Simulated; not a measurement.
Structures of equal composition on the (100) surface of rock-salt TaC: a layer of Ti, one atom over each C; a layer of Ti, one atom over each Ta. The slabs share one bottom face, and each structure is named by its start. These are constructed structures in small cells; real faces may alloy, dewet or reconstruct in larger ones, and not all known structures of the face are among them. Slabs of about 14 Å with all that they carry, Fermi-Dirac smearing of 0.1 eV. Bottom of the slabs: a bare face, its two planes held. Relaxed from the named starts with such symmetry as they have, on meshes of like density; energies extrapolated to zero smearing; no spin-orbit coupling, no U. Spin-polarised runs, if any, are marked in brackets, and their order is one that fits the cell; the others ran without spin.

Host crystal: rock-salt TaC, a metal or without a clear band gap (PBE).

All values below come from PBE (plane waves to 420 eV, PAW).

Task: Rank these by energy per 1x1 cell (lowest first), as PBE gives it.

Result: a layer of Ti, one atom over each C (0.000 eV), a layer of Ti, one atom over each Ta (2.362 eV)
